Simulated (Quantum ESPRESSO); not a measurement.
Output of a Quantum ESPRESSO run (abridged):

```
     file Zn.pbe-dn-kjpaw_psl.1.0.0.UPF: wavefunction(s)  4S 3D renormalized
     file Ni.pbe-n-kjpaw_psl.1.0.0.UPF: wavefunction(s)  4S 3D renormalized
     file Sb.pbe-n-kjpaw_psl.1.0.0.UPF: wavefunction(s)  5S renormalized

     Message from routine setup:
     using ibrav=0 with symmetry is DISCOURAGED, use correct ibrav instead
     G-vector sticks info
     --------------------
     sticks:   dense  smooth     PW     G-vecs:    dense   smooth      PW
     Sum        1273     847    253                56215    30625    4829

     bravais-lattice index     =            0
     lattice parameter (alat)  =       7.8449  a.u.
     unit-cell volume          =     640.4893 (a.u.)^3
     number of atoms/cell      =            6
     number of atomic types    =            3
     number of electrons       =        52.00
     number of Kohn-Sham states=           31
     kinetic-energy cutoff     =      50.0000  Ry
     charge density cutoff     =     300.0000  Ry
     scf convergence threshold =      1.0E-10
     mixing beta               =       0.5000
     number of iterations used =            8  plain     mixing
     Exchange-correlation= PBESOL
                           (   1   4  10   8   0   0   0)

     crystal axes: (cart. coord. in units of alat)
               a(1) = (   1.000000   0.000000   0.000000 )
               a(2) = (  -0.500000   0.866025   0.000000 )
               a(3) = (   0.000000   0.000000   1.531852 )

     reciprocal axes: (cart. coord. in units 2 pi/alat)
               b(1) = (  1.000000  0.577350 -0.000000 )
               b(2) = (  0.000000  1.154701  0.000000 )
               b(3) = (  0.000000 -0.000000  0.652805 )

     ./Zn.pbe-dn-kjpaw_psl.1.0.0.UPF
     Pseudo is Projector augmented-wave + core cor, Zval = 12.0
     Shape of augmentation charge: PSQ
     Using radial grid of 1201 points,  6 beta functions with:
     Q(r) pseudized with 0 coefficients

     ./Ni.pbe-n-kjpaw_psl.1.0.0.UPF
     Pseudo is Projector augmented-wave + core cor, Zval = 10.0
     Shape of augmentation charge: PSQ
     Using radial grid of 1195 points,  6 beta functions with:
     Q(r) pseudized with 0 coefficients

     ./Sb.pbe-n-kjpaw_psl.1.0.0.UPF
     Pseudo is Projector augmented-wave + core cor, Zval =  5.0
     Shape of augmentation charge: PSQ
     Using radial grid of 1243 points,  6 beta functions with:
     Q(r) pseudized with 0 coefficients

     atomic species   valence    mass     pseudopotential
     Zn               12.00    65.38000     Zn( 1.00)
     Ni               10.00    58.69340     Ni( 1.00)
     Sb                5.00   121.76000     Sb( 1.00)

     12 Sym. Ops., with inversion, found

   Cartesian axes

     site n.     atom                  positions (alat units)
         1        Zn     tau(   1) = (   0.0000000   0.0000000   0.0000000  )
         2        Ni     tau(   2) = (   0.0000000   0.0000000   0.7659261  )
         3        Ni     tau(   3) = (   0.0000000   0.5773503   1.3659525  )
         4        Ni     tau(   4) = (   0.5000000   0.2886751   0.1658996  )
         5        Sb     tau(   5) = (   0.0000000   0.5773503   0.4627725  )
         6        Sb     tau(   6) = (   0.5000000   0.2886751   1.0690796  )

     number of k points=    35  Gaussian smearing, width (Ry)=  0.0073
                       cart. coord. in units 2pi/alat
        k(    1) = (   0.0000000   0.0000000   0.0000000), wk =   0.0078125
        k(    2) = (   0.0000000   0.0000000   0.1632011), wk =   0.0156250
        k(    3) = (   0.0000000   0.0000000  -0.3264023), wk =   0.0078125
   [... 32 lines left out ...]

     Dense  grid:    56215 G-vectors     FFT dimensions: (  45,  45,  72)

     Smooth grid:    30625 G-vectors     FFT dimensions: (  36,  36,  60)

     Initial potential from superposition of free atoms

     starting charge      51.9945, renormalised to      52.0000

     Self-consistent Calculation

     iteration #  1     ecut=    50.00 Ry     beta= 0.50
     Davidson diagonalization with overlap
     ethr =  1.00E-02,  avg # of iterations =  2.4

     total energy              =   -1473.23096845 Ry
     estimated scf accuracy    <       2.17863580 Ry

     iteration #  2     ecut=    50.00 Ry     beta= 0.50
     Davidson diagonalization with overlap
     ethr =  4.19E-03,  avg # of iterations =  5.8

     total energy              =   -1471.58432577 Ry
     estimated scf accuracy    <      30.74368046 Ry

     iteration #  3     ecut=    50.00 Ry     beta= 0.50
     Davidson diagonalization with overlap
     ethr =  4.19E-03,  avg # of iterations =  4.3

     total energy              =   -1473.43643211 Ry
     estimated scf accuracy    <      27.44789221 Ry

   [... 11 blocks of this kind left out ...]

     iteration # 15     ecut=    50.00 Ry     beta= 0.50
     Davidson diagonalization with overlap
     ethr =  1.24E-12,  avg # of iterations = 10.0

     total energy              =   -1474.53018770 Ry
     estimated scf accuracy    <          1.6E-09 Ry

     iteration # 16     ecut=    50.00 Ry     beta= 0.50
     Davidson diagonalization with overlap
     ethr =  1.24E-12,  avg # of iterations =  2.0

     End of self-consistent calculation

          k = 0.0000 0.0000 0.0000 (  3825 PWs)   bands (ev):

    -1.3714   1.2430   3.2465   3.7976   3.7976   3.9046   3.9046   4.3588
     7.7287   7.7287   7.9021   7.9021   8.5676   8.8002   8.8002   9.4794
     9.5588   9.5588   9.7018   9.7255   9.7255   9.7929   9.7929  11.6988
    12.3370  12.3370  12.5355  12.5355  12.6261  14.3556  14.9292

          k = 0.0000 0.0000 0.1632 (  3831 PWs)   bands (ev):

    -1.1570   0.5211   3.7016   3.7993   3.7993   3.9052   3.9052   4.9112
     7.4440   7.4440   8.0710   8.3070   8.3070   8.8202   8.8202   9.4005
     9.4005   9.4643   9.6095   9.6095   9.6762   9.9422   9.9422  11.2492
    12.1467  12.1467  12.8785  12.8785  13.2852  14.0695  14.7744

   [... 33 blocks of this kind left out ...]

     the Fermi energy is    11.1129 ev

!    total energy              =   -1474.53018770 Ry
     estimated scf accuracy    <          4.7E-11 Ry
     smearing contrib. (-TS)   =      -0.00151702 Ry
     internal energy E=F+TS    =   -1474.52867068 Ry

     The total energy is F=E-TS. E is the sum of the following terms:
     one-electron contribution =    -178.96601606 Ry
     hartree contribution      =     156.04770628 Ry
     xc contribution           =    -195.26933928 Ry
     ewald contribution        =    -268.87024528 Ry
     one-center paw contrib.   =    -987.47077634 Ry

     convergence has been achieved in  16 iterations

     Forces acting on atoms (cartesian axes, Ry/au):

     atom    1 type  1   force =     0.00000000    0.00000000    0.00000000
     atom    2 type  2   force =     0.00000000    0.00000000    0.00000000
     atom    3 type  2   force =     0.00000000    0.00000000    0.00649574
     atom    4 type  2   force =     0.00000000   -0.00000000   -0.00649574
     atom    5 type  3   force =    -0.00000000   -0.00000000   -0.00347661
     atom    6 type  3   force =    -0.00000000   -0.00000000    0.00347661

     Total force =     0.010419     Total SCF correction =     0.000020

          total   stress  (Ry/bohr**3)                   (kbar)     P=      -59.69
  -0.00042440   0.00000000   0.00000000          -62.43        0.00        0.00
   0.00000000  -0.00042440   0.00000000            0.00      -62.43        0.00
  -0.00000000  -0.00000000  -0.00036843           -0.00       -0.00      -54.20

   JOB DONE.
```

Problem. Reconstruct the input of this run.

Solution. Other spellings and defaults could give the same log, and not every line can be read from it. The input that was run (DFT, PBEsol, plane waves, PSlibrary PAW (PBE) pseudopotentials):

```fortran
&CONTROL
    calculation = 'scf',
    prefix = 'ZnNi3Sb2',
    outdir = './out',
    pseudo_dir = './',
    tprnfor = .true.,
    tstress = .true.,
/
&SYSTEM
    ibrav = 0,
    nat = 6,
    ntyp = 3,
    ecutwfc = 50,
    ecutrho = 300,
    occupations = 'smearing',
    smearing = 'gaussian',
    degauss = 0.0073499,
    input_dft = 'pbesol',
/
&ELECTRONS
    conv_thr = 1e-10,
    mixing_beta = 0.5,
/
ATOMIC_SPECIES
Zn    65.3800  Zn.pbe-dn-kjpaw_psl.1.0.0.UPF
Ni    58.6934  Ni.pbe-n-kjpaw_psl.1.0.0.UPF
Sb   121.7600  Sb.pbe-n-kjpaw_psl.1.0.0.UPF
CELL_PARAMETERS {angstrom}
   4.1513491767     0.0000000000     0.0000000000
  -2.0756745883     3.5951738470     0.0000000000
   0.0000000000     0.0000000000     6.3592530000
ATOMIC_POSITIONS {alat}
Zn    0.0000000000    0.0000000000    0.0000000000
Ni    0.0000000000    0.0000000000    0.7659260555
Ni    0.0000000000    0.5773502692    1.3659525274
Ni    0.5000000000    0.2886751346    0.1658995836
Sb    0.0000000000    0.5773502692    0.4627725228
Sb    0.5000000000    0.2886751346    1.0690795883
K_POINTS {automatic}
8 8 4  0 0 0
```

The starting cell comes from a database of computed structures (which also holds hypothetical and non-ambient phases and stackings), without a prior relaxation at this level. Its lattice was rescaled by a random factor within 2.5 % of one. Spin polarisation is off. With a pressure of about -6 GPa the cell is away from its equilibrium volume at this level.
